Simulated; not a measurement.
S_O in alpha quartz (start: the O site; 72-site cell, 2×2×2 Γ-centred sampling). Computed with PBE, PAW (plane waves to 420 eV). Total energies of the localised charge states, counted from that of charge +1, and their image corrections (point charge with alignment); the host's valence-band maximum lies at 1.990 eV on the cells' energy zero and its gap is 5.68 eV.

```
charge         moment (μB)  E − E(first) (eV)  correction (eV)
------  ------------------  -----------------  ---------------
+1                     1.0              0.000            0.531
0       not spin-polarised              3.018            0.000
```

**Question.** Derive the transition levels above the valence-band maximum and say which of them are thermodynamic.

**Answer.** A level is the Fermi energy at which two charges have equal formation energy: ε(q/q′) = [E(q′) + corr(q′) − E(q) − corr(q)] / (q − q′) − E_VBM.
ε(+1/0) = [(3.018 + 0.000) − (0.000 + 0.531)] / 1 − 1.990 = 0.50 eV
Thermodynamic levels at least 0.1 eV inside the gap: (+1/0) at 0.50 eV. They hold to tenths of an eV in this cell. Charges with a result: +1, 0, −1. Others weren't obtained, and one of them could lie lower, also by skipping a charge. At charge −1 the carrier sat in host band states, shallow at most. Flagged in the runs: a doubtful potential alignment, a host whose relaxation on this sampling wasn't shown to rest, a strain field that reaches the edge of the cell.
